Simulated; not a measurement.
This input is the reference run, InAs in the zinc blende structure (space group F-43m, No. 216), computed with PBE, PAW, 420 eV (no SOC), earlier PAW set:

Input:
```yaml
crystal:
  lattice:
    - [0, 3.0933107551, 3.0933107551]
    - [3.0933107551, 0, 3.0933107551]
    - [3.0933107551, 3.0933107551, 0]
  atoms:
    - { symbol: As, position: [0.75, 0.75, 0.75] }
    - { symbol: In, position: [0, 0, 0] }
basis: { ecutwfc: 420, ecutrho_ratio: 4, xc_grid: 2, fft_grid_basis: typed }
kpoints: { mp_grid: { grid: [9, 9, 9] } }
hamiltonian:
  xc: pbe
  dispersion: none
  pseudopotentials: { paw: { folder: ./paw }, kind: paw }
scf: { occupations: { method: fermi_dirac, width: 0.05 }, convergence: { dr2_threshold: 0.0000000002 } }
output: { forces: true, stress: true }
checkpoint: { write: state.ck, write_every: 1000 }
```

Q: Write the input for this change: uniaxial stress, 2 GPa compression along z, with the cell and atoms free to relax against it.

A: 
Input:
```yaml
crystal:
  lattice:
    - [0, 3.0933107551, 3.0933107551]
    - [3.0933107551, 0, 3.0933107551]
    - [3.0933107551, 3.0933107551, 0]
  atoms:
    - { symbol: As, position: [0.75, 0.75, 0.75] }
    - { symbol: In, position: [0, 0, 0] }
basis: { ecutwfc: 420, ecutrho_ratio: 4, xc_grid: 2, fft_grid_basis: typed }
kpoints: { mp_grid: { grid: [9, 9, 9] } }
hamiltonian:
  xc: pbe
  dispersion: none
  pseudopotentials: { paw: { folder: ./paw }, kind: paw }
scf: { occupations: { method: fermi_dirac, width: 0.05 } }
relax: { f_tol: 0.005, max_steps: 50, cell: { stress_tol: 0.01, sigma_target: [0, 0, 2, 0, 0, 0] } }
output: { forces: true, stress: true }
checkpoint: { write: state.ck, write_every: 1000 }
```
This is the input that was run.

Load acts through the strain it causes; cell and atoms are relaxed under it. sigma_target is in GPa, compression positive, in the order xx, yy, zz, yz, xz, xy. Stability under load was not tested beyond the relaxation. All final runs are without spin polarisation.
